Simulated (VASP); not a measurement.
## Pd: stress against strain

Pd (fcc, Fm-3m, 14.510 Å³/atom at rest, cube axes along x, y and z) under a strain ε along a cube axis (axis z), the other axes held. PBEsol in VASP (plane waves, PAW), 480 eV, 20×20×20 Γ-centred mesh, Methfessel-Paxton smearing 0.10 eV; the cell holds one atom, so no ions need relaxing. Stress is positive for a compressed cell.

Here s stands for strain and y for stress zz.

| strain (%) | stress zz (GPa) |
|---|---|
| -3.00 | ? |
| -1.50 | 3.99 |
| -1.00 | 2.65 |
| -0.50 | 1.35 |
| 0.00 | 0.10 |
| 0.50 | -1.12 |
| 1.00 | -2.31 |
| 1.50 | -3.47 |

Fit y against s with a straight line, and predict the withheld value at s = -3.00.

Means: s 0, y 0.170. About the means, the sum of products is -17.385 and the sum of squares of s is 7.0000; the slope is their ratio. Least squares gives y = 0.170 - 2.4836·s. Residuals (row less fit): 0.095, -0.004, -0.062, -0.070, -0.048, 0.004, 0.085; standard error 0.074 (degrees of freedom: 5). The slope gives the elastic constant C11 = 248 ± 3 GPa. At the withheld row, y = 0.170 - 2.4836 × (-3.0) = 7.621 GPa. The calculation gives 8.21 GPa, 0.589 GPa above the prediction (5.0 % of the range of y in the table, the withheld value included). The row lies outside the fitted rows, so this is an extrapolation. From the scatter of the fitted rows alone, a prediction at this place has a standard error of 0.115 GPa, so the miss is 5.1 times that.

One order more, fitted to all 13 runs of the series, follows each within 0.01, so the miss is the next term of a smooth law. In a metal these values are sensitive to mesh and smearing; energies are taken to zero smearing, stresses follow the free energy. Rows are the converged runs of the series near zero and its far end; series whose fitted rows scatter by over a few per cent of the range, as at a crossing or softening among them, aren't shown in this form. Most that stay on the fit to the last digits aren't either.
